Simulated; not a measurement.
Consider LaN in the rock salt structure (space group Fm-3m, No. 225; a = 5.310 Å; a model cell).

(Cell as relaxed with PBE.)

Levels (PAW): PBE (420 eV, no spin-orbit coupling); PBEsol (420 eV, scalar-relativistic without spin-orbit coupling).

Each level relaxes its own structure.

```csv
quantity,PBE,PBEsol
volume per atom,18.72 Å³,[?]
lattice parameter a,5.310 Å,[?]
band gap,zero,[?]
```

Question: What does PBEsol give?

Answer: 
- volume per atom, PBEsol: 18.10 Å³
- lattice parameter a, PBEsol: 5.251 Å
- band gap, PBEsol: zero

PBE's volume per atom lies 0.62 Å³ above PBEsol's (3.4 %); PBE's lattice parameter a lies 0.059 Å above PBEsol's (1.1 %); the two agree on the band gap. Neither level is exact; PBEsol is the comparison here, not a measurement.

Stability against distortions was not tested. The base started in P3_121 and relaxed to Fm-3m at this level. The final runs are not spin-polarised. The zero or small gap of LaN can change with the level of theory.
